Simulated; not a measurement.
**A self-consistent single point of FeRh (P4mm, 2 atoms in the cell) with the unnamed code**

Level of theory: LDA (PW92), default PAW files made with PBE (plane waves; the unnamed code).

Input:

Unnamed-code input:
```yaml
# FeRh
crystal:
  lattice:
    - [3.00705000, 0.00000000, 0.00000000]
    - [0.00000000, 3.00705000, 0.00000000]
    - [0.00000000, 0.00000000, 3.00705000]
  atoms:
    - { symbol: Fe, position: [0.00000000, 0.00000000, 0.01662800], spin: 4.0 }
    - { symbol: Rh, position: [0.50000000, 0.50000000, 0.50000000], spin: 1.0 }
basis:
  ecutwfc: 420.0
kpoints:
  mp_grid: { grid: [9, 9, 9] }
hamiltonian:
  xc: lda
  pseudopotentials: { kind: paw }
magnetization:
  spin_polarized: true
scf:
  occupations: { method: gaussian, width: 0.1 }
output:
  forces: true
  eigenvalues: true
  stress: true
```

Output, abridged:

```
WARN dft: RAYON_NUM_THREADS=1 ignored (pool sized by the plan → 1); use --threads N
Pseudopotentials: kind: paw
Pseudopotential: Fe, paw, valence charge 16
Pseudopotential: Rh, paw, valence charge 17
Crystal: 2 atoms, lattice volume = 27.191 Å³
Basis set: ecut = 420 eV, 515 PW (Γ)
Bands: 23, of which v1, the nominal top of the filled ones, is band 17 counted from 1 (16 counted from 0)
Symmetry: 8 space group operations
Space group: P4mm (ITA 99), of the structure as read, at distance tolerance 3.0e-5 Å
Magnetic group: BNS 99.163 (UNI 823), of the structure as read, at distance tolerance 3.0e-5 Å
k-points: 75 of 729 (time reversal used)
PAW frozen core: Fe, regenerated for the run's functional, and the local potential with it
PAW frozen core: Rh, regenerated for the run's functional, and the local potential with it
Initial density: superposition of atomic densities (chi_scale 0.1, normalization cell)
Starting moments: Σ|m| = 5 μB on 2 of 2 sites
Initial wavefunctions: pseudopotential atomic-orbital guess
Eigensolver: davidson
Functional: x = slater, c = lda
SCF iter   1: F=—  HF=-10699.169390 eV  |F-HF|=—  |Δ(HF+E_count)|=         —  Δρ=6.37e-2 (↑6.19e-2 ↓6.37e-2)  dr2=3.01e0  dr2_m=2.92e-1  M=4.260 μB ∫|m|=4.269 μB  β_m=0.30  ethr=3.10e-3  ⟨swp⟩=4.8  Hψ=13083  notcnv=0
Mixer restart at iter 1: flushing history
all-band conjugate gradients solve this SCF's bands
preconditioner: auto → none
SCF iter   2: F=—  HF=-10698.392245 eV  |F-HF|=—  |Δ(HF+E_count)|=   7.77e-1  Δρ=4.46e-2 (↑3.19e-2 ↓4.46e-2)  dr2=1.15e0  dr2_m=1.35e-1  M=4.291 μB ∫|m|=4.308 μB  β_m=0.51  ethr=3.10e-3  ⟨swp⟩=2.1  Hψ=5503  notcnv=0  defer=172
SCF iter   3: F=—  HF=-10698.298505 eV  |F-HF|=—  |Δ(HF+E_count)|=   9.37e-2  Δρ=2.45e-2 (↑2.45e-2 ↓1.72e-2)  dr2=4.13e-1  dr2_m=6.09e-3  M=4.297 μB ∫|m|=4.333 μB  β_m=0.41  ethr=3.10e-3  ⟨swp⟩=2.5  Hψ=5707  notcnv=0  defer=172
SCF iter   4: F=—  HF=-10698.224380 eV  |F-HF|=—  |Δ(HF+E_count)|=   7.41e-2  Δρ=1.05e-2 (↑6.44e-3 ↓1.05e-2)  dr2=2.18e-2  dr2_m=1.15e-2  M=4.291 μB ∫|m|=4.326 μB  β_m=0.52  ethr=1.25e-3  ⟨swp⟩=2.4  Hψ=6000  notcnv=0  defer=170
SCF iter   5: F=—  HF=-10698.261446 eV  |F-HF|=—  |Δ(HF+E_count)|=   3.71e-2  Δρ=3.60e-3 (↑1.45e-3 ↓3.60e-3)  dr2=2.43e-3  dr2_m=1.32e-3  M=4.281 μB ∫|m|=4.320 μB  β_m=0.66  ethr=6.59e-5  ⟨swp⟩=2.5  Hψ=6214  notcnv=0  defer=170
SCF iter   6: F=—  HF=-10698.266413 eV  |F-HF|=—  |Δ(HF+E_count)|=   4.97e-3  Δρ=1.17e-3 (↑6.44e-4 ↓1.17e-3)  dr2=4.04e-4  dr2_m=1.06e-4  M=4.276 μB ∫|m|=4.316 μB  β_m=0.64  ethr=7.36e-6  ⟨swp⟩=2.1  Hψ=4987  notcnv=0  defer=170
SCF iter   7: F=—  HF=-10698.266677 eV  |F-HF|=—  |Δ(HF+E_count)|=   2.64e-4  Δρ=2.48e-4 (↑2.33e-4 ↓2.48e-4)  dr2=2.13e-6  dr2_m=1.38e-5  M=4.274 μB ∫|m|=4.315 μB  β_m=0.70  ethr=1.23e-6  ⟨swp⟩=2.0  Hψ=4774  notcnv=0  defer=170
SCF iter   8: F=—  HF=-10698.266686 eV  |F-HF|=—  |Δ(HF+E_count)|=   8.85e-6  Δρ=1.47e-4 (↑1.47e-4 ↓4.42e-5)  dr2=5.39e-6  dr2_m=1.29e-6  M=4.274 μB ∫|m|=4.315 μB  β_m=0.71  ethr=6.45e-9  ⟨swp⟩=2.0  Hψ=6007  notcnv=0  defer=170
SCF iter   9: F=—  HF=-10698.266685 eV  |F-HF|=—  |Δ(HF+E_count)|=   9.85e-7  Δρ=2.04e-5 (↑1.94e-5 ↓2.04e-5)  dr2=2.33e-8  dr2_m=8.44e-8  M=4.274 μB ∫|m|=4.315 μB  β_m=0.86  ethr=6.45e-9  ⟨swp⟩=2.0  Hψ=5202  notcnv=0  defer=170
SCF iter  10: F=—  HF=-10698.266685 eV  |F-HF|=—  |Δ(HF+E_count)|=   1.07e-7  Δρ=1.55e-5 (↑6.17e-6 ↓1.55e-5)  dr2=9.46e-8  dr2_m=1.99e-8  M=4.274 μB ∫|m|=4.315 μB  β_m=0.85  ethr=7.07e-11  ⟨swp⟩=2.3  Hψ=5853  notcnv=0  defer=170
iter 11 met the thresholds in force, and the SCF goes on: an eigenvalue changes by 0.73 meV, over its tolerance of 0.50 meV (output.eigenvalues, Limitations)
SCF iter  11: F=-10698.266685 eV  HF=-10698.266685 eV  |F-HF|=2.95e-8  |Δ(HF+E_count)|=   1.27e-8  Δρ=7.16e-6 (↑2.35e-6 ↓7.16e-6)  dr2=3.23e-8  dr2_m=1.81e-9  M=4.274 μB ∫|m|=4.315 μB  β_m=0.84  ethr=7.07e-11  ⟨swp⟩=5.0  Hψ=11838  notcnv=0
SCF iter  12: F=-10698.266685 eV  HF=-10698.266685 eV  |F-HF|=8.19e-9  |Δ(HF+E_count)|=   2.34e-9  Δρ=4.23e-6 (↑1.01e-6 ↓4.23e-6)  dr2=8.71e-9  dr2_m=6.85e-10  M=4.274 μB ∫|m|=4.315 μB  ethr=7.07e-11  ⟨swp⟩=2.0  Hψ=8864  notcnv=0
SCF 1 converged in 12 iterations: F = -10698.266685 eV  dr2 = 8.71e-9
SCF converged after 12 iterations
an eigenvalue changed by more than its tolerance at an iteration that met the thresholds in force, so the SCF went on 1 time …
Magnetization: 4.2739 μB (18.6370 up, 14.3630 down)
Absolute magnetization: 4.3146 μB (∫|ρ↑−ρ↓|, with the PAW one-centre terms)
Spin contamination: 0.0403 ħ² per cell (⟨S²⟩ above its minimum at these occupations)
Per-site moments (μB) at R_I (Å): [(3.1735057224010155, 1.0624502827590976), (1.0353009799934485, 1.0624502827590976)]
Free energy (F): -10698.266685 eV
Harris-Foulkes:  -10698.266685 eV  (|F-HF|=8.19e-9)
Internal energy: -10698.256625 eV  (E = F + TS)
E sigma→0 (E₀):  -10698.261655 eV
Entropy (-TS):   -0.010060 eV (-5.030 meV/atom)
Fermi energy:    18.756337 eV
--- Per-component energies (eV) ---
  E_band       = -357.977210
  E_kinetic    = 918.080940
  E_local      = -3842.586017  (includes V_loc(G=0)·N_el)
  E_nonlocal   = 588.136592
  E_hartree    = 1490.505235
  E_xc         = -335.592500
  E_vxc        = -426.945757  (∫ρ·V_xc dr)
  E_paw        = -4771.659824  (= ΣΔE_a)
  E_vpaw       = -575.672898  (= ΣTr[D̂ρ^β])
  E_aug_tail   = 0.001592  (compensation charges beyond the density's cutoff)
  E_ewald      = -4746.166661
  E_core_change = 1.024018  (= ΣΔE_core)
  E_smearing   = -0.010060  (= −TS)
  E_closure    = -0.000000  (closes the sum)
  Σ components = -10698.266685   (vs F -10698.266685, Δ=0.00e0)
--- Forces (eV/Å), atoms counted from 1 ---
  atom   1  Fe    -0.00000000     0.00000000    -0.19557581
  atom   2  Rh     0.00000000     0.00000000     0.19557361
  max |Σ_I F_I| component: 2.20e-6 eV/Å
--- Stress (GPa, compression-positive) ---
      -14.331280       0.000000      -0.000000
        0.000000     -14.331280       0.000000
       -0.000000       0.000000     -14.384858
  P = ⅓ Tr σ = -14.3491 GPa (-143.491 kbar)
  The stress holds the Pulay correction. Without it, at fixed plane waves, as pw.x and ABINIT print it: P = -14.4519 GPa
--- Band table (eV; the first three rows and the last of 150) ---
  k-point 0 ↑: bands = ["-69.7173", "-59.9563", "-36.1125", "-36.1121", "-36.1121", "-27.8608", "-27.8608", "-27.8588", "10.3772", "13.0319", "13.0431", "15.4126", "15.4238", "15.4238", "16.9651", "16.9810", "18.4069", "18.4069", "18.4190", [...]
  k-point 1 ↑: bands = ["-69.7170", "-59.9553", "-36.1159", "-36.1116", "-36.1116", "-27.8741", "-27.8601", "-27.8601", "10.6199", "13.1392", "13.1811", "15.4255", "15.4255", "15.4813", "16.8545", "17.0174", "18.1362", "18.1362", "18.3360", [...]
  k-point 2 ↑: bands = ["-69.7163", "-59.9529", "-36.1246", "-36.1103", "-36.1103", "-27.9124", "-27.8582", "-27.8582", "11.3089", "13.4517", "13.5356", "15.4495", "15.4495", "15.6758", "16.4920", "17.1619", "17.5101", "17.5101", "18.1054", [...]
  k-point 74 ↓: bands = ["-66.1862", "-59.1309", "-32.7220", "-32.7214", "-32.7213", "-27.1497", "-27.1494", "-27.1481", "14.8012", "14.9253", "14.9272", "17.1188", "17.1260", "17.1271", "19.1619", "19.1628", "19.8604", "19.8615", "25.6457", [...]
```

The run converged in 12 iterations.

The starting cell comes from a database of computed structures (which also holds hypothetical and non-ambient phases and stackings), without a prior relaxation at this level. Its lattice was rescaled by up to half a per cent. One atom was moved a little off its site on purpose. The magnetic order is ferromagnetic, as reached from the typed start. FeRh's low-temperature state is antiferromagnetic, with opposite moments on neighbouring Fe atoms, which this cell with one Fe atom cannot hold. With a pressure of about -14 GPa the cell is away from its equilibrium volume at this level. The unnamed code's pressure includes its estimate of the finite-basis (Pulay) stress.
